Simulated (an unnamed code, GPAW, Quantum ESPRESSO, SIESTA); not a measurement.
## One structure in several programs: HfS3 (P2_1/m, 8 atoms in the cell)

Self-consistent single point.

```yaml
crystal:
  lattice:
    - [5.11399, 0.00000, 0.00000]
    - [0.00000, 3.58484, 0.00000]
    - [-1.20118, 0.00000, 9.05401]
  atoms:
    - { symbol: Hf, position: [0.28558, 0.75000, 0.65136] }
    - { symbol: Hf, position: [0.71442, 0.25000, 0.34864] }
    - { symbol: S, position: [0.87573, 0.75000, 0.17818] }
    - { symbol: S, position: [0.12427, 0.25000, 0.82182] }
    - { symbol: S, position: [0.23770, 0.25000, 0.44810] }
    - { symbol: S, position: [0.76230, 0.75000, 0.55190] }
    - { symbol: S, position: [0.52716, 0.25000, 0.82195] }
    - { symbol: S, position: [0.47284, 0.75000, 0.17805] }
```

Shared settings, as the unnamed code writes them: kpoints.mp_grid.grid = 3 4 2; scf.occupations.method = fixed. Potentials and cutoffs stand in the table.

```json
[
 {"code": "Quantum ESPRESSO", "model": "LDA (PW92), PseudoDojo standard norm-conserving (LDA) pseudopotentials", "pressure (GPa)": "-3.48", "largest force (eV/Å)": "0.427", "gap on the mesh (eV)": "0.935", "cutoff": "60 Ry"},
 {"code": "unnamed code", "model": "LDA (PW92), default PAW files made with PBE", "pressure (GPa)": "-2.83", "largest force (eV/Å)": "0.464", "gap on the mesh (eV)": "0.915", "cutoff": "default"},
 {"code": "SIESTA", "model": "LDA PW92, numerical atomic orbitals TZP, PseudoDojo LDA standard norm-conserving potentials (rewritten from UPF to PSML)", "pressure (GPa)": "-3.85", "largest force (eV/Å)": "0.950", "gap on the mesh (eV)": "0.843", "cutoff": "grid 400 Ry"},
 {"code": "GPAW", "model": "LDA (Perdew-Wang 92), GPAW PAW datasets LDA (gpaw-data 1.0.1)", "pressure (GPa)": "-2.83", "largest force (eV/Å)": "0.498", "gap on the mesh (eV)": "0.921", "cutoff": "550 eV"}
]
```

Size of the force on each atom (eV/Å): Sizes of forces hide their directions.

```
code                Hf1    Hf2     S3     S4     S5     S6     S7     S8
----------------  -----  -----  -----  -----  -----  -----  -----  -----
Quantum ESPRESSO  0.031  0.031  0.427  0.427  0.009  0.009  0.414  0.414
unnamed           0.041  0.041  0.464  0.464  0.039  0.039  0.455  0.455
SIESTA            0.127  0.127  0.950  0.950  0.028  0.028  0.943  0.943
GPAW              0.052  0.052  0.498  0.498  0.043  0.043  0.489  0.489
```

Gaps are read on the mesh.

On the unnamed code's run: spin-orbit coupling is off.

The spread over the programs that give each value: pressure within 1.02 GPa; largest force within 0.523 eV/Å; gap on the mesh within 0.092 eV.

SIESTA uses small atom-centred bases, whose incompleteness enters pressures, forces and empty levels differently from a plane-wave cutoff. The unnamed code's pressure is given at a fixed set of plane waves, as the other plane-wave codes print theirs. In the pressure, SIESTA (by 1.02) lies more than 1 GPa from the median of the plane-wave programs. In the force vectors, Quantum ESPRESSO (by 0.085) and SIESTA (by 0.509) lie more than 0.08 eV/Å from the median of the plane-wave programs.

On the base mesh (4 5 2) the same programs gave: the unnamed code pressure -2.86 GPa, gap on the mesh 0.906 eV; Quantum ESPRESSO pressure -3.51 GPa, gap on the mesh 0.926 eV; GPAW pressure -2.85 GPa, gap on the mesh 0.914 eV; SIESTA pressure -3.89 GPa, gap on the mesh 0.843 eV. The forces are less settled than these: GPAW's largest force was 0.404 eV/Å on the base mesh, against 0.498 eV/Å on 3 4 2, so the forces in the tables are not converged with the mesh.

The starting cell comes from a database of computed structures (which also holds hypothetical and non-ambient phases and stackings), without a prior relaxation at this level. Its lattice was rescaled by a random factor within 2.5 % of one.

Left out of this page: CP2K (on another mesh).

Keys are those of the unnamed code.
